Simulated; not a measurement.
Consider a (11-20) superlattice of 2 layers of CdS and 6 of MgSe (both in the wurtzite type), in-plane lattice that of CdS; the cell holds Cd4S4Mg12Se12 (MgSe held in this type, which need not be the stable form).

These are PBE (plane waves to 420 eV, PAW) values and carry that method's errors. Scalar-relativistic, without spin–orbit coupling; PBE gaps are too small against experiment. Its k-point mesh 4×4×2, Fermi–Dirac width 0.01 eV.

Question: Predict its period and gap.

Answer: period: 17.07 Å
in-plane lattice vector: 7.268 Å
strain of bulk MgSe held on this lattice, in plane and along the normal: -1.43 and -0.52 %, then +1.05 %
PBE gap of the superlattice over the mesh and listed points off it: 2.10 eV
